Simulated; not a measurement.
A geometry from early in the relaxation of S on the 1x1 (0001) surface of hcp Ti, one in a 2x2 cell, started at the site 'hollow Ti-Ti-Ti'.

```xyz
17
Lattice="5.8773 0.0000 0.0000 -2.9386 5.0899 0.0000 0.0000 0.0000 26.0000" Properties=species:S:1:pos:R:3 pbc="T T T"
Ti     1.4693     0.8483     9.6168
Ti     0.0000     3.3933     9.6168
Ti     4.4080     0.8483     9.6168
Ti     2.9386     3.3933     9.6168
Ti     0.0000     1.6966    11.7793
Ti    -1.4693     4.2416    11.7793
Ti     2.9386     1.6966    11.7793
Ti     1.4693     4.2416    11.7793
Ti     1.4693     0.8483    14.2207
Ti     0.0000     3.3933    14.2207
Ti     4.4080     0.8483    14.2207
Ti     2.9386     3.3933    14.2207
Ti     0.0000     1.6966    16.3832
Ti    -1.4693     4.2416    16.3832
Ti     2.9386     1.6966    16.3832
Ti     1.4693     4.2416    16.3832
S     -1.4693     2.5449    18.5032
```

Set-up: 17 atoms, 6.8 Å thick at the start under the adsorbate (thin: gaps and levels are the slab's own); mesh 6x6x1; 0.1 eV smearing; dipole correction on; one frame; held to the start's symmetry, so lower structures may exist; no spin, no spin-orbit, no U, no dispersion correction.

Which of the free atoms feel forces over three tenths of the largest in PBE, and what are they? Held atoms (counted from 1): 1, 2, 3, 4, 5, 6, 7, 8.



```json
[
 {"atom": "S17", "Fx (eV/Å)": "0.00", "Fy": "0.00", "Fz": "-3.09"},
 {"atom": "Ti13", "Fx (eV/Å)": "-0.10", "Fy": "0.06", "Fz": "1.18"},
 {"atom": "Ti14", "Fx (eV/Å)": "0.00", "Fy": "-0.11", "Fz": "1.18"},
 {"atom": "Ti15", "Fx (eV/Å)": "0.10", "Fy": "0.06", "Fz": "1.18"}
]
```
